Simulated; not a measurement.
A hop of the B vacancy in zinc-blende BN, charge state -3

Defect: B vacancy in zinc-blende BN, charge state -3. These are PBE, PAW (plane waves to 420 eV) values and carry that method's errors.

Settings: 64 host sites, the relaxed PBE lattice, a 2×2×2 k-point mesh shifted by half a step, smearing 0.01 eV, spin-restricted, no image-charge correction. Static, classical nuclei. The charge state is imposed; whether it is stable for some Fermi level was not computed. Forms of the defect that were not tried may lie lower.

Barriers: single points on a 3×3×3 k-point mesh shifted by half a step at the bands' geometries.

```json
[
 {"Route": "a nearby B atom hops onto the vacant site", "Start site over the lowest site run (eV)": "0.00", "Hop (Å)": "2.47", "Forward barrier (eV)": "3.53", "Backward barrier (eV)": "3.53", "Neighbours at the start": "N at 1.47, 2 N at 1.59, N at 1.61 Å", "Neighbours at the saddle": "B at 2.07, B at 2.09; N at 1.38, 2 N at 1.89, 2 N at 1.92 Å", "Saddle order": "not checked, on a symmetry element", "Forward, on the band's own sampling (eV)": "3.53"}
]
```

Paths come from CI-NEB runs.  A band can be held on a symmetry element, so unchecked saddle points there may be too high.
